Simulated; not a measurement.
Consider GaP in the zinc blende structure (space group F-43m, No. 216).

Space group F-43m (No. 216); a = 5.4514 Å, b = 5.4514 Å, c = 5.4514 Å, α = 90.00°, β = 90.00°, γ = 90.00°

| atom | site | symmetry | x | y | z |
|---|---|---|---|---|---|
| P | 4c | -43m | 0.2500 | 0.2500 | 0.2500 |
| Ga | 4a | -43m | 0.0000 | 0.0000 | 0.0000 |
(The calculation used a cell of 2 atoms; values per cell refer to that cell.)

The other end (x = 1) is InP in the zinc blende structure (space group F-43m, No. 216): 25.76 Å³/atom, gap 1.03 eV.

Level of theory: Kohn–Sham DFT with the r2SCAN functional, run with PAW and 500 eV plane waves, no spin-orbit coupling.

In replaces a fraction x of Ga; each row is one arrangement (x, atoms in the cell, starting space group or random), fully relaxed.

One change was made to it. Results:

| quantity | base | after |
|---|---|---|
| gap character (in this cell's own zone, which can be folded) | – | direct at Γ |
| volume per atom | 20.25 Å³ | 22.91 Å³ |

### Question
Name the change that was made.
A) x(In) = 0.5, 8 atoms, P-4m2
B) x(In) = 0.75, 8 atoms, Pmm2
C) x(In) = 0.25, 8 atoms, Cm
D) x(In) = 0.333, 6 atoms, I-4m2

### Answer
A, x(In) = 0.5, 8 atoms, P-4m2. For comparison, the volume per atom in the other runs: x(In) = 0.333, 6 atoms, I-4m2 gives 21.99 Å³; x(In) = 0.75, 8 atoms, Pmm2 gives 24.29 Å³; x(In) = 0.25, 8 atoms, Cm gives 21.55 Å³.

Each cell is one ordered arrangement of few atoms, which overstates ordering effects compared with a random alloy. No phonon test of stability was made. k-point labels follow each cell's own Brillouin zone.
